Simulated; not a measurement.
```
CELL_PARAMETERS angstrom
      3.20904     0.00000     0.00000
     -1.60452     2.77911     0.00000
      0.00000     0.00000    39.53600
ATOMIC_POSITIONS crystal
  B  0.00000 0.00000 0.99986
  P  0.00000 0.00000 0.05021
  B  0.66667 0.33333 0.06695
  P  0.66667 0.33333 0.11669
  B  0.33333 0.66667 0.13332
  P  0.33333 0.66667 0.18309
  B  0.00000 0.00000 0.19974
  P  0.00000 0.00000 0.25009
  B  0.33333 0.66667 0.26683
  P  0.33333 0.66667 0.31655
  B  0.66667 0.33333 0.33320
  P  0.66667 0.33333 0.38354
  B  0.33333 0.66667 0.40029
  P  0.33333 0.66667 0.45002
  B  0.00000 0.00000 0.46665
  P  0.00000 0.00000 0.51642
  B  0.66667 0.33333 0.53308
  P  0.66667 0.33333 0.58342
  B  0.00000 0.00000 0.60017
  P  0.00000 0.00000 0.64988
  B  0.33333 0.66667 0.66653
  P  0.33333 0.66667 0.71687
  B  0.00000 0.00000 0.73362
  P  0.00000 0.00000 0.78336
  B  0.66667 0.33333 0.79998
  P  0.66667 0.33333 0.84975
  B  0.33333 0.66667 0.86641
  P  0.33333 0.66667 0.91676
  B  0.66667 0.33333 0.93350
  P  0.66667 0.33333 0.98321
```

Method: PBE (plane waves to 420 eV, PAW). Scalar-relativistic, without spin–orbit coupling; PBE gaps are too small against experiment. Its k-point mesh 9×9×1, Fermi–Dirac width 0.01 eV.

### Question
Which polytype is this, and how does it compare with the cubic form?

### Answer
BP 15R (hcchc), stacking ACBABCBACABACBC, hexagonality 40 %, space group R3m (a stacking that need not occur in nature); +1.3 meV/atom against 3C, layer spacing over a = 0.8213 (ideal 0.8165).
